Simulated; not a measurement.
A 47-atom cell of Ru vacancy + Ni on the Ru site in hcp Ru, charge 0, off equilibrium (a step of a relaxation). Calculation: PBE, PAW (plane waves to 420 eV). 4×4×4 shifted k-points, no spin polarisation. The relaxation began from host sites. No random moves were made, so the site's symmetry is held.

```
47
Lattice="8.164 0.000 0.000 0.000 9.427 0.000 0.000 0.000 8.586" Properties=species:S:1:pos:R:3 pbc="T T T"
Ru     0.000     3.143     3.220
Ru     1.361     0.786     3.220
Ni     1.361     3.928     1.073
Ru     0.000     1.571     5.366
Ru     0.000     3.143     7.513
Ru     1.361     0.786     7.513
Ru     1.361     3.928     5.366
Ru     0.000     6.284     1.073
Ru     0.000     7.856     3.220
Ru     1.361     5.500     3.220
Ru     1.361     8.641     1.073
Ru     0.000     6.284     5.366
Ru     0.000     7.856     7.513
Ru     1.361     5.500     7.513
Ru     1.361     8.641     5.366
Ru     2.721     1.571     1.073
Ru     2.721     3.143     3.220
Ru     4.082     0.786     3.220
Ru     4.082     3.928     1.073
Ru     2.721     1.571     5.366
Ru     2.721     3.143     7.513
Ru     4.082     0.786     7.513
Ru     4.082     3.928     5.366
Ru     2.721     6.284     1.073
Ru     2.721     7.856     3.220
Ru     4.082     5.500     3.220
Ru     4.082     8.641     1.073
Ru     2.721     6.284     5.366
Ru     2.721     7.856     7.513
Ru     4.082     5.500     7.513
Ru     4.082     8.641     5.366
Ru     5.443     1.571     1.073
Ru     5.443     3.143     3.220
Ru     6.803     0.786     3.220
Ru     6.803     3.928     1.073
Ru     5.443     1.571     5.366
Ru     5.443     3.143     7.513
Ru     6.803     0.786     7.513
Ru     6.803     3.928     5.366
Ru     5.443     6.284     1.073
Ru     5.443     7.856     3.220
Ru     6.803     5.500     3.220
Ru     6.803     8.641     1.073
Ru     5.443     6.284     5.366
Ru     5.443     7.856     7.513
Ru     6.803     5.500     7.513
Ru     6.803     8.641     5.366
```

Problem. Which atoms (counted from 1) feel the largest forces, and how much energy is released by the end of this relaxation?

Solution. 
```json
[
 {"atom": "Ru38", "Fx": "0.42", "Fy": "0.23", "Fz": "0.00", "size (eV/Å)": "0.48"},
 {"atom": "Ru34", "Fx": "0.42", "Fy": "0.23", "Fz": "0.00", "size (eV/Å)": "0.48"},
 {"atom": "Ru2", "Fx": "-0.35", "Fy": "0.32", "Fz": "0.04", "size (eV/Å)": "0.48"},
 {"atom": "Ru6", "Fx": "-0.35", "Fy": "0.32", "Fz": "-0.04", "size (eV/Å)": "0.48"}
]
```
Relaxation lowers the energy by 0.097 eV.
